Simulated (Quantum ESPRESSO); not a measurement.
Output of a Quantum ESPRESSO run (abridged):

```
     Message from routine setup:
     using ibrav=0 with symmetry is DISCOURAGED, use correct ibrav instead
     G-vector sticks info
     --------------------
     sticks:   dense  smooth     PW     G-vecs:    dense   smooth      PW
     Sum         811     649    199                33637    24049    4213

     bravais-lattice index     =            0
     lattice parameter (alat)  =       7.6978  a.u.
     unit-cell volume          =     704.0424 (a.u.)^3
     number of atoms/cell      =            6
     number of atomic types    =            3
     number of electrons       =        42.00
     number of Kohn-Sham states=           25
     kinetic-energy cutoff     =      40.0000  Ry
     charge density cutoff     =     200.0000  Ry
     scf convergence threshold =      1.0E-09
     mixing beta               =       0.5000
     number of iterations used =            8  plain     mixing
     Exchange-correlation= SLA  PW   PSX  PSC
                           (   1   4  10   8   0   0   0)

     crystal axes: (cart. coord. in units of alat)
               a(1) = (   0.870399  -0.492347   0.000000 )
               a(2) = (   0.870399   0.492347   0.000000 )
               a(3) = (  -0.166997   0.000000   1.800858 )

     reciprocal axes: (cart. coord. in units 2 pi/alat)
               b(1) = (  0.574449 -1.015544  0.053270 )
               b(2) = (  0.574449  1.015544  0.053270 )
               b(3) = ( -0.000000  0.000000  0.555291 )

     ./la_pbesol_v1.uspp.F.UPF
     Pseudo is Ultrasoft + core correction, Zval = 11.0
     Using radial grid of  995 points,  8 beta functions with:
     Q(r) pseudized with  8 coefficients,  rinner =    1.700   1.700   1.700
                                                       1.700   1.700   1.700
                                                       1.700

     ./c_pbesol_v1.2.uspp.F.UPF
     Pseudo is Ultrasoft + core correction, Zval =  4.0
     Using radial grid of  721 points,  4 beta functions with:
     Q(r) pseudized with  8 coefficients,  rinner =    1.100   1.100   1.100

     ./o_pbesol_v1.2.uspp.F.UPF
     Pseudo is Ultrasoft + core correction, Zval =  6.0
     Using radial grid of  737 points,  5 beta functions with:
     Q(r) pseudized with  8 coefficients,  rinner =    0.900   0.900   0.900
                                                       0.900   0.900

     atomic species   valence    mass     pseudopotential
     La               11.00   138.90550     La( 1.00)
     C                 4.00    12.01100     C ( 1.00)
     O                 6.00    15.99900     O ( 1.00)

      4 Sym. Ops., with inversion, found

   Cartesian axes

     site n.     atom                  positions (alat units)
         1        La     tau(   1) = (   0.5020024   0.0000000   0.5266611  )
         2        La     tau(   2) = (   1.0717985   0.0000000   1.2741974  )
         3        C      tau(   3) = (  -0.0864266   0.0000000   1.6688195  )
         4        C      tau(   4) = (   1.6602275   0.0000000   0.1320389  )
         5        O      tau(   5) = (   1.0727898   0.0000000   0.6830656  )
         6        O      tau(   6) = (   0.5010111   0.0000000   1.1177929  )

     number of k points=    60  Fermi-Dirac smearing, width (Ry)=  0.0037
                       cart. coord. in units 2pi/alat
        k(    1) = (   0.0000000   0.0000000   0.0000000), wk =   0.0102041
        k(    2) = (   0.0000000   0.0000000   0.1388227), wk =   0.0204082
        k(    3) = (   0.0000000   0.0000000  -0.2776454), wk =   0.0102041
   [... 57 lines left out ...]

     Dense  grid:    33637 G-vectors     FFT dimensions: (  36,  36,  64)

     Smooth grid:    24049 G-vectors     FFT dimensions: (  32,  32,  60)

     Initial potential from superposition of free atoms

     starting charge      41.9411, renormalised to      42.0000

     negative rho (up, down):  1.522E-01 0.000E+00

     Self-consistent Calculation

     iteration #  1     ecut=    40.00 Ry     beta= 0.50
     Davidson diagonalization with overlap
     ethr =  1.00E-02,  avg # of iterations =  2.0

     negative rho (up, down):  1.507E-01 0.000E+00

     total energy              =    -291.68316176 Ry
     estimated scf accuracy    <       1.76906821 Ry

     iteration #  2     ecut=    40.00 Ry     beta= 0.50
     Davidson diagonalization with overlap
     ethr =  4.21E-03,  avg # of iterations =  4.0

     negative rho (up, down):  1.234E-01 0.000E+00

     total energy              =    -291.97892689 Ry
     estimated scf accuracy    <       1.59769757 Ry

     iteration #  3     ecut=    40.00 Ry     beta= 0.50
     Davidson diagonalization with overlap
     ethr =  3.80E-03,  avg # of iterations =  3.7

     negative rho (up, down):  1.142E-01 0.000E+00

     total energy              =    -292.29746358 Ry
     estimated scf accuracy    <       0.03716069 Ry

   [... 10 blocks of this kind left out ...]

     iteration # 14     ecut=    40.00 Ry     beta= 0.50
     Davidson diagonalization with overlap
     ethr =  1.09E-11,  avg # of iterations =  3.4

     negative rho (up, down):  1.156E-01 0.000E+00

     total energy              =    -292.32010754 Ry
     estimated scf accuracy    <          1.1E-09 Ry

     iteration # 15     ecut=    40.00 Ry     beta= 0.50
     Davidson diagonalization with overlap
     ethr =  2.71E-12,  avg # of iterations =  3.7

     negative rho (up, down):  1.156E-01 0.000E+00

     End of self-consistent calculation

          k = 0.0000 0.0000 0.0000 (  3007 PWs)   bands (ev):

   -22.5461 -22.4115  -9.1969  -8.0737  -6.0812  -6.0024  -5.9310  -5.9085
    -5.8444  -5.6692  -3.8406   4.1255   5.1905   5.2245   5.3805   5.3845
     5.3911   6.6920   6.7244   7.0401   7.1960  10.5989  11.7673  12.0875
    12.4129

          k = 0.0000 0.0000 0.1388 (  3028 PWs)   bands (ev):

   -22.5439 -22.4139  -9.1840  -8.0758  -6.1697  -6.0729  -5.9989  -5.9055
    -5.8481  -5.3901  -3.9120   4.2010   5.0730   5.1264   5.4340   5.4946
     5.4947   6.2424   6.8739   7.0603   7.4458  10.5745  11.6697  11.9275
    12.4387

   [... 58 blocks of this kind left out ...]

     the Fermi energy is     9.1112 ev

!    total energy              =    -292.32010754 Ry
     estimated scf accuracy    <          1.1E-10 Ry
     smearing contrib. (-TS)   =      -0.00000000 Ry
     internal energy E=F+TS    =    -292.32010754 Ry

     The total energy is F=E-TS. E is the sum of the following terms:
     one-electron contribution =     -45.21303465 Ry
     hartree contribution      =      45.74104726 Ry
     xc contribution           =    -119.27948579 Ry
     ewald contribution        =    -173.56863436 Ry

     convergence has been achieved in  15 iterations

     negative rho (up, down):  1.156E-01 0.000E+00

     Forces acting on atoms (cartesian axes, Ry/au):

     atom    1 type  1   force =    -0.00004243    0.00000000    0.00627942
     atom    2 type  1   force =     0.00004243    0.00000000   -0.00627942
     atom    3 type  2   force =     0.00304245    0.00000000   -0.00827741
     atom    4 type  2   force =    -0.00304245    0.00000000    0.00827741
     atom    5 type  3   force =     0.00018121    0.00000000    0.00106441
     atom    6 type  3   force =    -0.00018121    0.00000000   -0.00106441

     Total force =     0.015386     Total SCF correction =     0.000017

     negative rho (up, down):  1.156E-01 0.000E+00
          total   stress  (Ry/bohr**3)                   (kbar)     P=      -33.37
  -0.00023319   0.00000000  -0.00001250          -34.30        0.00       -1.84
   0.00000000  -0.00022957  -0.00000000            0.00      -33.77       -0.00
  -0.00001250   0.00000000  -0.00021787           -1.84        0.00      -32.05

   JOB DONE.
```

Question: Reconstruct the input of this run.

Answer: Other spellings and defaults could give the same log, and not every line can be read from it. The input that was run (DFT, PBEsol, plane waves, GBRV 1.5 ultrasoft (PBESOL) pseudopotentials):

```fortran
&CONTROL
   calculation = 'scf'
   prefix = 'laco'
   outdir = './tmp'
   pseudo_dir = './'
   tprnfor = .true.
   tstress = .true.
/
&SYSTEM
   ibrav = 0
   nat = 6
   ntyp = 3
   ecutwfc = 40
   ecutrho = 200
   occupations = 'smearing'
   smearing = 'fd'
   degauss = 0.0036749
/
&ELECTRONS
   conv_thr = 1.0d-9
   mixing_beta = 0.5
/
ATOMIC_SPECIES
La   138.9055  la_pbesol_v1.uspp.F.UPF
C     12.0110  c_pbesol_v1.2.uspp.F.UPF
O     15.9990  o_pbesol_v1.2.uspp.F.UPF
ATOMIC_POSITIONS {bohr}
La    3.864313265    0.000000000    4.054130631
La    8.250488483    0.000000000    9.808514715
C    -0.665294848    0.000000000   12.846236189
C    12.780096596    0.000000000    1.016409157
O     8.258119728    0.000000000    5.258101380
O     3.856682020    0.000000000    8.604543966
K_POINTS {automatic}
7 7 4  0 0 0
CELL_PARAMETERS {angstrom}
   3.545570000    -2.005575000     0.000000000
   3.545570000     2.005575000     0.000000000
  -0.680263000     0.000000000     7.335796000
```

The starting cell comes from a database of computed structures (which also holds hypothetical and non-ambient phases and stackings), without a prior relaxation at this level. With a pressure of about -3 GPa the cell is away from its equilibrium volume at this level.
